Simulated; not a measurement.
Take Ge in the diamond structure (space group Fd-3m, No. 227; a = 5.761 Å) as the base. Axes: x, y, z lie along the cube axes.

Structures relaxed with PBE, PAW, 420 eV (spin-orbit coupling left out).

Base:

Simulated powder pattern, Cu Kα1, λ = 1.54056 Å (kinematic, ideal powder, no thermal factors, no anomalous dispersion; the 8 strongest lines at most, above 2 %, up to 2θ = 90°):

| 2θ (°) | I/Imax (%) | hkl |
|---|---|---|
| 26.78 | 100 | (111) |
| 44.44 | 75 | (220) |
| 52.65 | 46 | (311) |
| 64.66 | 12 | (400) |
| 71.29 | 18 | (331) |
| 81.84 | 24 | (422) |
| 88.01 | 14 | (333) |

After one change:

Simulated powder pattern, Cu Kα1, λ = 1.54056 Å (kinematic, ideal powder, no thermal factors, no anomalous dispersion; the 8 strongest lines at most, above 2 %, up to 2θ = 90°):

```json
[
 {"2θ (°)": "28.20", "I/Imax (%)": "100"},
 {"2θ (°)": "46.88", "I/Imax (%)": "74"},
 {"2θ (°)": "55.61", "I/Imax (%)": "44"},
 {"2θ (°)": "68.46", "I/Imax (%)": "12"},
 {"2θ (°)": "75.62", "I/Imax (%)": "17"},
 {"2θ (°)": "87.10", "I/Imax (%)": "24"}
]
```

### Question
Which change produced these results?
(A) biaxial strain −4.24 %, plane normal [110], relaxed out of plane
(B) uniaxial strain ε_zz = +0.54 %
(C) isotropic strain −4.93 %
(D) biaxial strain −2.41 %, plane normal [001], relaxed out of plane

### Answer
C, isotropic strain −4.93 %. Its volume per atom is 20.54 Å³ against 23.90 Å³, and its space group is Fd-3m (No. 227).

Whether these cells are dynamically stable was not tested.
